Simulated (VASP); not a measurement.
## ZrO2: energy against strain

ZrO2 (fluorite, Fm-3m, 10.843 Å³/atom and stress up to 0.24 GPa in the relaxed cell, cube axes along x, y and z) under an equal strain ε along x and y, with z held. PBEsol in VASP (plane waves, PAW), 600 eV, 10×10×10 Γ-centred mesh, Gaussian smearing 0.05 eV; ions are relaxed, or left where forces stay under 0.02 eV/Å, within the symmetry of each cell.

Here s stands for strain and y for E less E0.

```csv
strain (%),E less E0 (meV/atom)
-2.50,?
-1.00,4.82
-0.50,1.24
0.00,0.00
0.50,0.92
1.00,4.02
```

Question: Fit y against s with a parabola, and predict the withheld value at s = -2.50.

Answer: Least squares gives y = -0.017 - 0.3840·s + 4.4343·s². Residuals (row less fit): 0.019, -0.044, 0.017, 0.020, -0.013; standard error 0.040 (degrees of freedom: 2). Twice the quadratic coefficient over the volume, 2 × 4.4343 meV × 10⁴ × 0.1602 / 10.843 Å³, is the elastic constants 2(C11 + C12) = 1310 ± 13 GPa (± standard error of the fit, which holds the terms cut off). At the withheld row, y = -0.017 - 0.3840 × (-2.5) + 4.4343 × (-2.5)² = 28.657 meV/atom. The calculation gives 30.14 meV/atom, 1.483 meV/atom above the prediction (4.9 % of the range of y in the table). The row lies outside the fitted rows, so this is an extrapolation. From the scatter of the fitted rows alone, a prediction at this place has a standard error of 0.255 meV/atom, so the miss is 5.8 times that.

A polynomial of degree 3 through the 7 other runs of the series gives 30.16 there, so most of the miss is curvature that the fit leaves out. The primitive cell can neither tilt nor turn polar against its symmetry, as such crystals can under strain. ZrO2 is here the high-temperature cubic form, which is unstable at 0 K; the monoclinic form is the stable one. Rows are the converged runs of the series near zero and its far end, less any whose ions stayed unrelaxed beside relaxed ones; series whose fitted rows scatter by over a few per cent of the range, as at a crossing or softening among them, aren't shown in this form. Most that stay on the fit to the last digits aren't either.
